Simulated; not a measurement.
## AlAs under load (space group Imm2): band-edge transport data

Here is the system:

```yaml
crystal:
  lattice:
    - [0.01237, 2.85032, 2.82668]
    - [2.85032, 0.01237, 2.82668]
    - [2.86269, 2.86269, 0.00000]
  atoms:
    - { symbol: Al, position: [0.99938, 0.99938, 0.00062] }
    - { symbol: As, position: [0.75062, 0.75062, 0.74938] }
```

Computed with r2SCAN with spin-orbit coupling, rigid bands (plane waves, PAW). Condition of this run: uniaxial stress along [110] of -1 GPa (compression positive) (the target of the relaxation). Cell: cell and atoms relaxed with r2SCAN, then loaded as said.

| Quantity | Result |
|---|---|
| band gap | 1.67 eV |
| electron conductivity mass (300 K, dilute) | 0.28 (x), 0.28 (y), 0.54 (z) mₑ |
| hole conductivity mass (300 K, dilute) | 0.58 (x), 0.58 (y), 0.57 (z) mₑ |
| effective density of states N_c (300 K) | 7.5e18 cm⁻³ |
| effective density of states N_v (300 K) | 1.3e19 cm⁻³ |
| density-of-states mass, electrons | 0.45 mₑ |
| density-of-states mass, holes | 0.65 mₑ |
| Seebeck coefficient, n-type 1e19 cm⁻³, 300 K | -249 μV/K |
| best n-type power factor at 300 K for τ = 10 fs (best axis; densities from 1e16 to 1e21 cm⁻³ tried, whether or not they can be reached) | 8.2 μW/(cm·K²) at 1e20 cm⁻³ |
| Seebeck coefficient, p-type 1e19 cm⁻³, 300 K | 293 μV/K |

Rigid bands; masses and Seebeck coefficients take one relaxation time τ for all states and one kind of carrier; polarons and phonon drag are left out.
